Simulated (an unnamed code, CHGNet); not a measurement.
**Hg (R-3m, No. 166, 1 atom in the primitive cell): lattice parameter a of the hexagonal cell (3 atoms) by level of theory**

No measured value is used here.

```tsv
level (code)	value (Å)
CHGNet-r²SCAN	4.099
LDA (unnamed code)	3.512
PBE (unnamed code)	[?]
PBE+SOC (unnamed code)	4.224
PBEsol (unnamed code)	3.571
PBEsol+SOC (unnamed code)	3.547
PBE-D3(BJ) (unnamed code)	[?]
PBEsol-D3(BJ) (unnamed code)	3.326
rVV10 (unnamed code)	4.154
r²SCAN (unnamed code)	3.945
HSE06 (unnamed code)	[?]
PBE0 (unnamed code)	[?]
```

**Question.** Fill in the missing entries.

**Answer.** 
- PBE (unnamed code), value (Å): 4.183
- PBE-D3(BJ) (unnamed code), value (Å): 3.626
- HSE06 (unnamed code), value (Å): 3.676
- PBE0 (unnamed code), value (Å): 3.662

Density-functional levels without +SOC have no spin–orbit coupling. CHGNet-r²SCAN, LDA, PBE, PBE+SOC, PBEsol, PBEsol+SOC, PBE-D3(BJ), PBEsol-D3(BJ), rVV10, r²SCAN, HSE06, PBE0: the relaxation could not lower the start's symmetry, so the cell can be a saddle point above a distorted one. The cell's shape was relaxed too and differs strongly between the levels: c is 5.86 Å in PBE but 6.78 Å in HSE06, so a alone does not show how the volume changes. Each relaxation may have ended in a local minimum of shape. Cutoffs and k meshes differ between the levels. The unnamed code's density-functional and Hartree–Fock values are scalar-relativistic unless marked +SOC, with PAW data made under PBE.

Machine-learned potentials (CHGNet-r²SCAN) are trained on DFT data: a solid inside that data is no test of them.
